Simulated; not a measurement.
Stackings of close-packed GaAs layers, whether or not another structure of GaAs lies lower:

A. GaAs, stacking AC
B. GaAs, stacking ACBABABACBCBCBACAC
C. GaAs, stacking ACBACABC
D. GaAs, stacking ACBABAC
E. GaAs, stacking ACBAC

Methods: PBE (plane waves to 420 eV, PAW); HSE06 (plane waves to 420 eV, PAW). Geometries and values that name no level are of the first. Scalar-relativistic, without spin–orbit coupling; PBE gaps are too small against experiment. HSE06 ran on meshes of its own (6×6×3); its edges and gaps are taken over the mesh and over extra points off it, mostly where PBE has its edges.

Order them by energy over the cubic form, lowest first.

C (2.8 meV/atom), E (4.7 meV/atom), D (6.7 meV/atom), B (7.9 meV/atom), A (12.0 meV/atom)
